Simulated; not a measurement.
Levels about the gap of amorphous hafnium silicate (Hf6Si18O48) (72 atoms in a cell of 1085 Å³, 3.59 g/cm³; zone centre alone, so wide bands show as single levels with stretches between that a denser mesh fills), at the geometry that PBE relaxed, where it gives -0.3 GPa on a denser mesh. The participation number counts the atoms over which a state spreads; weights are charges in smoothed Voronoi cells. The levels come from a single point, so bond lengths are those of that geometry. Method of the levels: PBE, scalar-relativistic without spin-orbit coupling. Sampling: the zone centre alone; Fermi-Dirac width 0.02 eV; no spin polarisation. At PBE the levels at the filled edge of the gap are localised (band-tail or defect states), and the nearest spread-out levels lie 4.6 eV apart at the zone centre.

Preparation: random packing, a CHGNet melt and quench, and a DFT relaxation. O atoms were pushed apart under 1.9 Å during the dynamics, to hinder bonds among them. The hot cell started wider than the set density and was brought back towards it in steps. It is the lowest in DFT energy of 2 quenches. It is a model cell: composition and starting density were chosen by hand, and all elements were melted together. No dispersion term was used. Its density started from a set value of 3.86 and ended at 3.59 g/cm³. The simulated quench (nominally 240 K/ps over its main leg) is rapid and tends to freeze in more defects than a deposited or slowly cooled glass has. One small periodic cell is one sample of the glass; other quenches scatter about these values. The volume was free in the relaxation, at fixed shape. Stress components on the final sampling reach 2.0 GPa. Cycles of charging lowered its energy after that relaxation.

| E - E(highest filled), eV | filling | participation number | largest on | weight O | weight Hf | weight Si |
|---|---|---|---|---|---|---|
| -0.67 | filled | 16.0 | O, 2 neighbours | 0.94 | 0.03 | 0.03 |
| -0.66 | filled | 10.1 | O, 3 neighbours | 0.96 | 0.02 | 0.02 |
| -0.59 | filled | 10.3 | O, 2 neighbours | 0.97 | 0.01 | 0.02 |
| -0.51 | filled | 4.8 | O, 2 neighbours | 0.96 | 0.01 | 0.03 |
| -0.34 | filled | 3.1 | O, 2 neighbours | 0.95 | 0.01 | 0.04 |
| -0.26 | filled | 3.0 | O, 2 neighbours | 0.95 | 0.04 | 0.02 |
| 0.00 | filled | 2.8 | O, 2 neighbours | 0.93 | 0.05 | 0.02 |
| 3.95 | empty | 7.9 | Hf, 6 neighbours | 0.47 | 0.50 | 0.04 |
| 4.55 | empty | 17.2 | Hf, 6 neighbours | 0.53 | 0.36 | 0.11 |
| 4.65 | empty | 8.6 | Hf, 6 neighbours | 0.45 | 0.50 | 0.06 |
| 4.98 | empty | 8.0 | Hf, 6 neighbours | 0.38 | 0.58 | 0.04 |
| 5.18 | empty | 13.2 | Hf, 6 neighbours | 0.37 | 0.58 | 0.05 |
| 5.26 | empty | 8.3 | Hf, 5 neighbours | 0.37 | 0.59 | 0.04 |
| 5.29 | empty | 12.1 | Hf, 5 neighbours | 0.35 | 0.60 | 0.04 |

Most localised among these is the filled level at +0.00 eV, on a O atom, which has 2 neighbours (Hf 1.99 Å, Hf 2.01 Å).
